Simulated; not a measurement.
Results of Hartree–Fock (plane waves, PAW) for NiAs-type NiAs.

Output (set-up and result lines):

```
Relaxation: its limit of steps is 80 (relax.max_steps)
Crystal: 4 atoms, lattice volume = 59.004 Å³
Basis set: ecut = 460 eV, 1327 PW (Γ), exchange–correlation on 54×54×80 points (8 copies of the dense FFT grid, shifted against one another)
Bands: 40, of which v1, the nominal top of the filled ones, is band 33 counted from 1 (32 counted from 0)
Symmetry: 24 space group operations
Space group: P63/mmc (ITA 194), of the structure as read, at distance tolerance 3.9e-5 Å
k-points: 48 of 486
Functional: x = pbe(κ = 0.804, μ = 0.2195149727645171), c = none, warm-up for x = 0 pbe(κ = 0.804, μ = 0.2195149727645171) + 1 exact, c = none
SCF iter   1: F=—  HF=-21231.107851 eV  |F-HF|=—  |Δ(HF+E_count)|=         —  Δρ=1.75e-2  dr2=1.03e-1
SCF iter   2: F=—  HF=-21231.082471 eV  |F-HF|=—  |Δ(HF+E_count)|=   2.54e-2  Δρ=5.63e-3  dr2=1.66e-2
  ...
SCF 1 converged in 14 iterations: F = -21231.079755 eV  dr2 = 7.88e-12
Crystal: 4 atoms, lattice volume = 59.004 Å³
Initial density: handed on by an earlier stage of this run
Functional: x = 0 pbe(κ = 0.804, μ = 0.2195149727645171) + 1 exact, c = none
  ...
Crystal: 4 atoms, lattice volume = 59.004 Å³
Crystal: 4 atoms, lattice volume = 59.004 Å³
Crystal: 4 atoms, lattice volume = 59.004 Å³
SCF 21 converged in 12 iterations: F = -21227.811241 eV  dr2 = 1.85e-14
Crystal: 4 atoms, lattice volume = 59.004 Å³
Crystal: 4 atoms, lattice volume = 59.004 Å³
Crystal: 4 atoms, lattice volume = 59.004 Å³
SCF 24 converged in 3 iterations: F = -21227.811268 eV  dr2 = 9.03e-12
Crystal: 4 atoms, lattice volume = 59.004 Å³
SCF 25 converged in 11 iterations: F = -21227.811268 eV  dr2 = 2.20e-12
Crystal: 4 atoms, lattice volume = 59.004 Å³
SCF iter   6: F=—  HF=-21227.811268 eV  |F-HF|=—  |Δ(HF+E_count)|=    0.00e0  Δρ=5.09e-8  dr2=7.85e-13
SCF iter   7: F=-21227.811268 eV  HF=-21227.811268 eV  |F-HF|=7.28e-12  |Δ(HF+E_count)|=    0.00e0  Δρ=5.10e-9  dr2=4.45e-14
SCF 26 converged in 7 iterations: F = -21227.811268 eV  dr2 = 4.45e-14
Free energy (F): -21227.811268 eV
Internal energy: -21227.808724 eV  (E = F + TS)
E sigma→0 (E₀):  -21227.809996 eV
Fermi energy:    16.257175 eV
--- Forces (eV/Å), atoms counted from 1 ---
  atom   1  Ni     0.00000000     0.00000000    -0.00000000
  atom   2  Ni     0.00000000     0.00000000    -0.00000000
  atom   3  As    -0.00000000    -0.00000000     0.00000000
  atom   4  As     0.00000000     0.00000000    -0.00000000
--- Stress (GPa, compression-positive) ---
       -3.279305      -0.000000       0.000000
       -0.000000      -3.279305      -0.000000
        0.000000      -0.000000      -3.318571
  P = ⅓ Tr σ = -3.2924 GPa (-32.924 kbar)
```

Problem. Write an input file that could have produced this run (the log leaves some choices open).

Solution. One answer among several that fit: 
Input:
```yaml
crystal:
  lattice:
    - [1.7932661077, -3.1060280101, 0.0]
    - [1.7932661077, 3.1060280101, 0.0]
    - [0.0, 0.0, 5.296628474]
  atoms:
    - { symbol: Ni, position: [0.0, 0.0, 0.5] }
    - { symbol: Ni, position: [0.0, 0.0, 0.0] }
    - { symbol: As, position: [0.3333333333, 0.6666666667, 0.25] }
    - { symbol: As, position: [0.6666666667, 0.3333333333, 0.75] }
basis:
  ecutwfc: 460
  ecutrho_ratio: 4
  xc_grid: 2
kpoints:
  mp_grid: { grid: [9, 9, 6] }
hamiltonian:
  xc: hf
  dispersion: none
  pseudopotentials: { kind: paw }
scf:
  occupations: { method: fermi_dirac, width: 0.05 }
output:
  forces: true
  stress: true
  eigenvalues: true
relax:
  f_tol: 0.01
  escape_saddle: false
  max_steps: 80
  cell: { stress_tol: 0.05, fix: [volume] }
```

The cell is one volume of an energy–volume scan, off the minimum.

The PAW data were made under PBE.

Note: the run has no spin polarisation, so it can have missed a magnetic state.

Computing time: about 29 core-minutes (a rough figure).
